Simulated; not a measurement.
Base system: HgS (space group P3_221, No. 154; a = 4.465 Å, c = 9.758 Å; made of chains). Axes: x lies along a and z along c of the hexagonal cell.

Method: PBE/PAW, scalar-relativistic without spin-orbit coupling.

Strains are applied to the cell and any free atomic positions relax.

One change was made to it. Results:

The shortest interatomic distance shrinks by 0.005 Å to 2.368 Å; the pressure (mean of the normal stresses, compression positive) is nearly the same (0.00 GPa against -0.01 GPa); the largest internal atomic displacement comes out as 0.036 Å.

Question: Which change produced these results?
A. isotropic strain +5.73 %
B. isotropic strain +4.80 %
C. strain tensor (xx, yy, zz, yz, xz, xy) = (+2.42, +1.35, −1.70, +0.28, −0.50, −1.40) %
D. isotropic strain +5.11 %

Answer: C, strain tensor (xx, yy, zz, yz, xz, xy) = (+2.42, +1.35, −1.70, +0.28, −0.50, −1.40) %. For comparison, the pressure in the other runs: isotropic strain +4.80 % gives -0.71 GPa; isotropic strain +5.11 % gives -0.75 GPa; isotropic strain +5.73 % gives -0.79 GPa.

No phonon test of stability was made. No dispersion term is included, though the crystal is made of layers, chains or molecules, so its spacings can come out too wide.
